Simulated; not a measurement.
Starting geometry of a relaxation of a model of amorphous Si₃₀C₁₈N₁₆, as a machine-learned potential (CHGNet) left it. It is a model cell: composition and starting density were chosen by hand, and all elements were melted together.

```xyz
64
Lattice="9.4478 0.0000 0.0000 0.0000 9.4478 0.0000 0.0000 0.0000 9.4478" Properties=species:S:1:pos:R:3 pbc="T T T"
Si     3.7847     5.7645     1.5622
Si     6.8838     0.6162     4.0260
Si     5.9573     7.6902     5.8154
Si     1.5884     4.8970     7.1445
Si     2.8253     6.2796     8.6544
Si     2.6365     9.3355     7.7175
Si     4.6110     8.3501     3.2936
Si     1.9176     8.2612     1.1598
Si     0.2780     0.7406     2.3500
Si     1.8019     6.9093     3.7398
Si     2.7454     1.4621     3.6580
Si     9.4358     4.1813     9.3341
Si     7.4402     8.8100     1.9389
Si     9.0729     4.8618     4.8436
Si     4.5291     0.4363     0.8807
Si     5.2288     4.8119     6.4331
Si     0.6140     0.9089     5.6228
Si     8.8593     9.1676     7.5555
Si     9.0667     4.7551     1.9960
Si     1.6808     1.8285     0.7828
Si     6.3137     7.7089     8.8730
Si     8.0046     5.8182     7.2869
Si     3.9311     3.6308     4.9101
Si     6.7139     5.7686     0.5549
Si     6.8940     2.3477     1.8601
Si     5.1997     0.7175     7.4283
Si     3.1767     7.0387     5.7735
Si     6.3833     4.5534     3.2573
Si     9.2256     7.2111     0.3759
Si     2.5485     4.2653     3.0025
C      9.3465     8.5649     1.5723
C      3.1423     7.3882     2.4022
C      1.4917     3.0468     7.4129
C      7.6303     4.5618     8.6947
C      0.9624     2.7476     8.7100
C      4.3687     0.7861     2.8350
C      6.7287     5.8833     5.8288
C      3.0482     1.9917     5.6891
C      6.6555     3.4563     8.4528
C      5.1294     8.1743     7.4939
C      2.7186     0.2648     0.2138
C      5.5395     1.7711     3.2098
C      6.3650     2.4527     0.0416
C      1.7039     2.2982     6.2040
C      3.6065     7.6885     7.5406
C      5.3161     3.0759     3.8093
C      0.8628     5.1907     3.3922
C      5.3622     1.5740     9.1444
N      4.4894     7.7711     4.8930
N      0.0319     5.4975     6.4151
N      3.6271     1.0205     6.6870
N      7.3504     5.3990     4.5466
N      8.2540     6.1676     1.3828
N      7.7150     3.7333     2.4795
N      1.0417     9.1918     6.9800
N      8.2543     7.4995     8.1900
N      1.4468     7.0529     9.4289
N      6.0900     8.7129     0.7751
N      7.9207     1.0455     2.4689
N      5.6016     5.4191     1.8837
N      2.3633     2.6561     2.3313
N      6.4923     8.3861     3.3731
N      1.2101     0.6265     3.9061
N      5.8566     3.5587     7.4429
```

All values below come from PBE, scalar-relativistic without spin-orbit coupling (plane waves to 420 eV, PAW). Sampling: the zone centre alone; Fermi-Dirac width 0.02 eV; no spin polarisation. The cell may change its volume, not its shape.

Bonds are counted up to Si-Si 2.60 Å, Si-C 2.19 Å, Si-N 2.24 Å, C-C 1.78 Å, C-N 1.76 Å, N-N 1.70 Å. Two cations that share two anions don't count as bonded, nor two that share one unless they lie closer than Si-Si 2.38 Å, Si-C 2.00 Å, C-C 1.63 Å.

Q: What does the relaxation do?

A: The energy falls by 118 meV/atom in 36 steps, and the largest force component goes from 2.20 to 0.024 eV/Å. The calculation finished and met its thresholds. The volume changes by -7.0 %, to 784.7 Å³ (the energy change holds a step of up to some meV/atom where a fresh plane-wave basis is taken at the new cell). Stress components of up to 2.3 GPa stay. Mean coordination at one set of cut-offs (metal atoms count anions alone where O, N, F or Cl are present): Si 3.60 to 3.83, C 3.61 to 3.50, N 3.06 to 3.12. A later run seeded with moments lost them.

Q: How do the atoms move (Å, apart from the cell's own change and a common shift)?

A: 
| atom | dx | dy | dz |
|---|---|---|---|
| Si2 | 0.51 | -0.05 | 1.80 |
| C31 | 0.67 | -0.45 | 0.38 |
| Si13 | -0.28 | -0.52 | 0.20 |
| N59 | -0.02 | -0.53 | -0.30 |
| Si26 | 0.11 | 0.51 | -0.20 |
| N62 | -0.16 | -0.46 | 0.22 |
| N53 | -0.32 | 0.38 | 0.10 |
| Si10 | -0.24 | 0.21 | -0.36 |
| N57 | 0.20 | 0.22 | -0.28 |
| C35 | 0.21 | 0.27 | 0.09 |
| N64 | 0.15 | -0.28 | -0.16 |
| C44 | -0.26 | 0.23 | -0.09 |
| Si18 | -0.11 | -0.25 | -0.22 |
| Si3 | 0.06 | 0.06 | -0.33 |
| Si29 | 0.25 | -0.23 | 0.02 |
| N58 | -0.25 | -0.18 | 0.13 |
| Si4 | 0.12 | 0.26 | -0.17 |
| Si8 | 0.29 | 0.03 | -0.15 |
| Si12 | 0.10 | 0.31 | 0.01 |
| Si25 | 0.14 | -0.28 | 0.04 |
| Si9 | -0.07 | -0.30 | -0.03 |
| C40 | 0.09 | 0.22 | -0.19 |
| C38 | -0.15 | 0.22 | -0.11 |
| Si5 | 0.25 | 0.02 | -0.13 |
| N51 | -0.04 | 0.27 | -0.05 |
| Si17 | -0.22 | 0.16 | -0.05 |
| Si27 | -0.26 | 0.05 | -0.04 |
| C42 | -0.13 | 0.10 | -0.20 |
| N60 | -0.06 | -0.24 | -0.05 |
| Si16 | -0.07 | 0.06 | 0.23 |
| N52 | 0.00 | -0.20 | 0.13 |
| C43 | 0.21 | -0.10 | -0.01 |
| N49 | -0.19 | -0.13 | -0.02 |
| C33 | -0.06 | 0.21 | -0.02 |
| C45 | 0.10 | 0.16 | -0.10 |
| N54 | 0.07 | -0.17 | 0.11 |
| N63 | -0.18 | 0.10 | 0.01 |
| C41 | 0.08 | 0.15 | -0.08 |
| Si21 | -0.17 | 0.00 | -0.08 |
| C48 | 0.17 | -0.08 | 0.00 |
| C39 | 0.14 | -0.07 | -0.07 |
| C32 | 0.12 | -0.03 | -0.11 |
| N56 | -0.06 | 0.02 | 0.15 |
| N55 | -0.08 | 0.13 | 0.00 |
| Si28 | 0.01 | -0.13 | 0.08 |
| Si19 | -0.11 | 0.07 | 0.08 |
| Si23 | -0.06 | 0.14 | 0.01 |
| Si14 | 0.08 | -0.11 | 0.04 |
| Si6 | 0.02 | 0.12 | -0.06 |
| Si24 | -0.11 | -0.06 | -0.03 |
| N50 | 0.00 | 0.12 | -0.02 |
| Si1 | 0.03 | -0.09 | -0.06 |
| C46 | -0.10 | -0.05 | -0.02 |
| Si30 | -0.08 | 0.04 | -0.07 |
| C47 | -0.06 | 0.09 | -0.02 |
| Si22 | -0.01 | 0.10 | 0.01 |
| Si11 | -0.09 | 0.04 | -0.02 |
| N61 | -0.08 | 0.01 | -0.05 |
| Si7 | -0.02 | -0.09 | -0.01 |
| Si20 | -0.08 | -0.02 | 0.01 |
| C37 | -0.03 | 0.05 | 0.03 |
| C36 | -0.01 | -0.06 | 0.02 |
| C34 | 0.00 | 0.05 | 0.00 |
| Si15 | 0.03 | 0.01 | 0.02 |
